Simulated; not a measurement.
NH2 on the 1x1 (111) surface of fcc Pt, one in a 2x2 cell: adsorption energies (eV for each) against NH3(g) − ½ H2(g) (plane waves, PAW). Structures relaxed with PBE; the other functionals are single points on them, with slab and gas at the same level. No dispersion, zero-point or thermal terms. Rows are starts at which the adsorbate stayed; left out, since it moved away, changed or didn't bind there, or the run didn't converge: hollow Pt-Pt-Pt over Pt at depth 2.3 Å; hollow Pt-Pt-Pt over Pt at depth 4.6 Å.

Model: slab of 16 Pt atoms (19 atoms with NH2), 6.9 Å thick at the start under the adsorbate (thin: gaps and levels are the slab's own), 6x6x1 mesh, Fermi-Dirac 0.1 eV, dipole correction, 8 atoms held, the rest relaxed; each run with such symmetry as its start has; spin where the adsorbate may keep a moment, no spin-orbit, no U, no dispersion correction.

```csv
site,PBE,RPBE
top Pt,0.75,0.91
bridge Pt-Pt (span 2.8 Å),0.31,0.59
```

RPBE moves the energies by 0.22 eV on average against PBE and puts 'bridge Pt-Pt (span 2.8 Å)' lowest, as PBE does.

The program is an electronic-structure code.
